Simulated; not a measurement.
Adsorption energy and surface dipole of H on the 1x1 (111) surface of ceria (cut with top plane O), one in a 2x2 cell, started at the site 'top Ce', worked from the runs' numbers; total energies count from the potentials' own zero.

Host crystal: ceria, with a band gap (PBE, scalar-relativistic without spin-orbit coupling).

The numbers are results of PBE (plane waves to 420 eV, PAW), not measurements.

Model: 37-atom slab, 7.8 Å thick at the start under the adsorbate (thin: gaps and levels are the slab's own), 3x3x1 mesh, Fermi-Dirac 0.01 eV, dipole correction, 16 atoms held, the rest relaxed; held to the start's symmetry, so lower structures may exist; spin-polarised, ending with about 1.0 μB a cell; orders that need a larger cell were not tried, no spin-orbit, no U, no dispersion correction. It is one chosen start, not shown to be the lowest state of the adsorbate: H ended 2.95 Å from the nearest Ce and 3.13 Å from the nearest O, too far for a chemical bond, and not as a hydroxyl on a surface O.

```csv
quantity,value
slab with the adsorbate,-92599.182 eV
"clean slab, same cell and mesh",-92585.559 eV
"reference, ½ H2(g)",-15.872 eV
area of the cell,51.72 Å²
change of the step from the bottom to the top vacuum level,-0.072 eV
```

Question: What is the adsorption energy against this reference?

Answer: E(slab + adsorbate) − E(slab) − E(reference) = 2.25 eV, so in this state the adsorbate is less stable than in the reference, at a coverage of 1.93 a nm². The H is nearly a free atom here, so this is mostly the cost of splitting H2, not the strength of a bond to ceria.
